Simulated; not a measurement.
Starting geometry of a relaxation of a model of amorphous Al₂₄O₃₆, as a machine-learned potential (CHGNet) and a short ab initio anneal left it, thermal displacements included (the thermostat lags, so the frame can be far hotter than the set 300 K). It is a model cell: composition and starting density were chosen by hand, and all elements were melted together.

```xyz
60
Lattice="8.8072 0.0000 0.0000 0.0000 8.8072 0.0000 0.0000 0.0000 8.8072" Properties=species:S:1:pos:R:3 pbc="T T T"
Al     8.3474     7.9116     3.8710
Al     2.2649     5.3524     2.2613
Al     5.1139     4.3638     0.8301
Al     2.4949     7.9458     3.1326
Al     0.9748     1.8279     2.6191
Al     2.1258     7.2279     8.6247
Al     7.2648     2.8505     4.5046
Al     6.7497     0.9363     6.7407
Al     4.9534     6.6828     8.0302
Al     8.7732     5.0400     4.5814
Al     5.9431     7.3786     2.2472
Al     2.0459     2.9168     4.8370
Al     7.2470     4.2193     7.4810
Al     6.2893     1.8249     2.0577
Al     2.2701     4.1170     7.5423
Al     0.6429     1.8590     8.2235
Al     6.5174     6.6815     5.8016
Al     3.0420     2.5233     0.9848
Al     7.8758     4.8421     2.0148
Al     3.3725     0.5699     6.8799
Al     4.5853     1.1129     4.3758
Al     7.7127     8.1281     0.1169
Al     3.0539     6.2550     5.7173
Al     0.8527     8.1722     6.2199
O      1.5702     1.5020     1.1033
O      3.8913     0.0573     3.1387
O      3.0877     6.3843     3.8664
O      2.5774     4.4306     5.7450
O      6.7776     2.8149     6.2837
O      3.3147     1.8257     5.3516
O      6.9838     3.9288     0.6990
O      3.6627     8.0604     8.1134
O      7.8007     5.4663     6.1822
O      6.9889     4.5826     3.5611
O      6.5451     0.1940     1.4892
O      2.5061     7.8999     5.8691
O      0.6052     4.9881     2.7805
O      6.0501     1.7048     3.7351
O      7.9025     8.7219     5.5369
O      0.4726     7.6159     7.9908
O      0.3068     3.2347     5.0967
O      6.6010     7.5070     7.5495
O      2.0934     7.0023     1.5801
O      5.1441     0.5424     6.1368
O      5.0017     6.2510     1.2172
O      4.8190     2.5902     1.4886
O      7.8871     0.9856     8.1878
O      8.0487     2.3775     2.4073
O      1.3518     0.9073     7.0743
O      2.4253     2.7203     3.0761
O      5.4536     4.7859     7.8230
O      3.1330     2.5160     7.9833
O      1.0050     0.1294     3.3422
O      4.8241     6.3403     6.0371
O      6.5783     7.3169     3.8660
O      0.5101     6.7957     4.9152
O      2.8150     5.8655     7.7055
O      0.5208     3.7248     8.2604
O      3.0034     4.3566     1.0839
O      7.7400     6.5898     1.5988
```

All values below come from PBE, scalar-relativistic without spin-orbit coupling (plane waves to 420 eV, PAW). Sampling: the zone centre alone; Fermi-Dirac width 0.02 eV; no spin polarisation. The cell may change its volume, not its shape.

Bonds are counted up to Al-Al 2.66 Å, Al-O 2.28 Å, O-O 1.58 Å. Two cations that share two anions don't count as bonded, nor two that share one unless they lie closer than Al-Al 2.59 Å.

Question: What does the relaxation do?

Answer: The energy falls by 142 meV/atom in 14 steps, and the largest force component goes from 4.02 to 0.007 eV/Å. The calculation finished and met its thresholds. The volume changes by -4.2 %, to 654.2 Å³ (the energy change holds a step of up to some meV/atom where a fresh plane-wave basis is taken at the new cell). Stress components of up to 1.7 GPa stay. Mean coordination at one set of cut-offs (metal atoms count anions alone where O, N, F or Cl are present): Al 4.42 to 4.50, O 2.94 to 3.00.

Question: Which 6 atoms move most, and how (Å, apart from the cell's own change and a common shift)?

Answer: 
```
atom     dx     dy     dz
----  -----  -----  -----
O56   -0.05  -0.28  -0.86
O37    0.22  -0.57  -0.60
Al11  -0.61   0.12   0.28
Al1   -0.14  -0.21  -0.62
Al4   -0.29  -0.31   0.43
O36   -0.33  -0.26  -0.35
```
